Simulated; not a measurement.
**Habitual settings against a tight run: Al₂Cu (P1, 6 atoms in the cell)**

Self-consistent single point.

```
Al2Cu
1.0
   -2.99890     2.99890     2.39274
    2.99890    -2.99890     2.39274
    2.99890     2.99890    -2.39274
Al Cu
4 2
Direct
  0.84188   0.65770   0.50390
  0.15698   0.34148   0.48902
  0.64543   0.16245   0.82081
  0.33953   0.83336   0.18279
  0.27537   0.26389   0.00183
  0.74081   0.74111   0.00164
```

Method of the run: LDA (PW92), PAW files made with PBE (plane waves).

Base settings: basis.ecutwfc = 420 eV; kpoints.mp_grid.grid = 8 8 8; hamiltonian.xc = lda; hamiltonian.pseudopotentials = {kind: paw} (the program's default PAW files); scf.occupations.method = cold; scf.occupations.width = 0.1 eV.

Tight run (finer mesh or higher cutoff; not a proven limit): basis.ecutwfc: 420 eV → 590 eV; kpoints.mp_grid.grid: 8 8 8 → 11 11 11; scf.convergence.dr2_threshold: default (1e-07 eV) → 1e-09 eV. It gave Fermi level (on the code's own zero) 10.50 eV; pressure -1.49 GPa; largest force (vector length) 1.658 eV/Å.

Quick runs, as changes from the base:
- A: the base itself
- B: basis.ecutwfc: 420 eV → 210 eV; kpoints.mp_grid.grid: 8 8 8 → 2 2 2
- C: kpoints.mp_grid.grid: 8 8 8 → 4 4 4; scf.occupations.width: 0.1 eV → 0.136 eV; kpoints.mp_grid.shift: default → 0.5 0.5 0.5; scf.convergence.dr2_threshold: default (1e-07 eV) → 0.0001 eV
- D: basis.ecutwfc: 420 eV → 295 eV; kpoints.mp_grid.grid: 8 8 8 → 4 4 4
- E: basis.ecutwfc: 420 eV → 210 eV; hamiltonian.xc: lda → pbesol [PBEsol]
- F: basis.ecutwfc: 420 eV → 250 eV; kpoints.mp_grid.grid: 8 8 8 → 1 1 1; kpoints.mp_grid.shift: default → 0.5 0.5 0.5

Energies are extrapolated to zero smearing width, which holds to low order in the width alone.

Dashes: energy of E, another energy zero.

† marks runs with another functional, U, potentials or spin treatment: their distance from the tight run is not a convergence error alone.

The count of work is k-points × plane waves × bands × iterations; it is no time. 

Pressures in the table are the program's without its Pulay estimate, at a fixed set of plane waves; the tight run's value above holds the estimate.

The starting cell comes from a database of computed structures (which also holds hypothetical and non-ambient phases and stackings), without a prior relaxation at this level. Its atoms were displaced at random from the sites of space group no. 140. Spin polarisation is off. In the base run, forces exceed 1 eV/Å.

```
run  energy less tight (meV/atom)  pressure less tight (GPa)  largest miss in a force vector (eV/Å)  count of work / tight
---  ----------------------------  -------------------------  -------------------------------------  ---------------------
A                             1.8                      -0.05                                  0.032                   0.18
B                          2220.4                    -125.02                                  0.572                 0.0019
C                           -27.8                      -0.20                                  0.029                  0.020
D                           140.1                      -8.29                                  0.104                  0.015
E†                              –                    -125.16                                  0.609                  0.056
F                           156.6                     -34.68                                  1.492                0.00042
```

Among the runs at the tight run's level, the energy misses run from 1.8 to 2220.4 meV/atom.

Keys are those of the program.
